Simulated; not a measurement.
Adsorption energy and surface dipole of H2 on the 1x1 (10-10) surface of wurtzite ZnO (cut with top plane O + Zn), one in a 2x1 cell, started at the site 'hollow O-O-Zn-Zn-Zn', worked from the runs' numbers; total energies count from the potentials' own zero.

Calculation: PBE with D3(BJ) dispersion (plane waves to 420 eV, PAW).

Slab: 34 atoms, 9.4 Å thick at the start under the adsorbate (thin: gaps and levels are the slab's own); k 3x4x1, smearing 0.01 eV, dipole-corrected; 16 atoms held, the rest relaxed; symmetry of the start imposed; no spin, no spin-orbit, no U. At the end no host atom lies within bonding distance. In D3-corrected PBE this state lies 0.03 eV over the lowest of the starts that converged ('top Zn').

| quantity | value |
|---|---|
| slab with the adsorbate | -62223.480 eV |
| clean slab, same cell and mesh | -62191.661 eV |
| reference, H2(g) | -31.747 eV |
| area of the cell | 34.72 Å² |
| change of the step from the bottom to the top vacuum level | -0.057 eV |

### Question
What is the adsorption energy against this reference?

### Answer
E(slab + adsorbate) − E(slab) − E(reference) = -0.07 eV, so in this state the adsorbate is lower in static energy than in the reference (zero-point and thermal terms, which can outweigh so weak a binding to a gas, are left out), at a coverage of 2.88 a nm².
